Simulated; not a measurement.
MoTe2 (2H layers), cell Te48Mo24, started from the crystal [in the run: it stayed crystalline; mean temperature 666 K (target 680 K); under uneven stress (diagonal components 0.8 GPa apart)]; MD at a mean temperature of 666 K and a mean pressure of -0.1 GPa, 3.1 ps sampled (in preparation the cell's angles were held), k-points: Γ only, no spin polarisation or spin-orbit coupling.

Prepared at the same level. On the run's last frame a denser k-mesh moved the forces by 0.070 eV/Å rms, the static pressure by -0.26 GPa and the free energy by -13 meV/atom, which is about how far such values are converged. Warnings of the run: datasets by core, stress scf threshold loose, symmetry auto disabled.

Problem. What Te-Mo-Te angle; coordination of Mo (bonds up to Mo-Te 3.50 Å) does the program with PBE + D3(BJ), large-core Te give?

Solution. 
| Property | Result |
|---|---|
| Te-Mo-Te angle | mean 103°, spread 27°, most frequent near 82° |
| coordination of Mo (bonds up to Mo-Te 3.50 Å) | 6.00 (6-fold 100 %) |
